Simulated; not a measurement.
A calculation on PbS (Cmcm, No. 63; start mp-1018115; another space group than a measured phase of this formula) returned equilibrium volume per atom 27.52 Å³/atom, formation enthalpy -0.510 eV/atom.

Which level of theory produced these numbers?
A. PBEsol
B. PBE-D3(BJ)
C. PBE
D. PBE-D4

C, PBE

The others give: PBEsol 25.14 Å³/atom, -0.511 eV/atom; PBE-D3(BJ) 25.51 Å³/atom, -0.558 eV/atom; PBE-D4 25.54 Å³/atom, -0.570 eV/atom.

Unless a cell is named, each level is at its own relaxed cell (PBE 27.52, PBE-D3(BJ) 25.51, PBE-D4 25.54, PBEsol 25.14 Å³/atom).

Caveats: the relaxation could not lower the start's symmetry, so the cell can be a saddle point above a distorted one (PBEsol, PBE-D3(BJ), PBE-D4, PBE). The PBE-D3(BJ) and PBE-D4 runs warned that a distance in the relaxed geometry lies near a switch of the dispersion term, which can move the cell. The program's density-functional and Hartree–Fock values are scalar-relativistic unless marked +SOC, with PAW data made under PBE.

A start named mp-… is a Materials Project structure, which can be a computed phase never made.
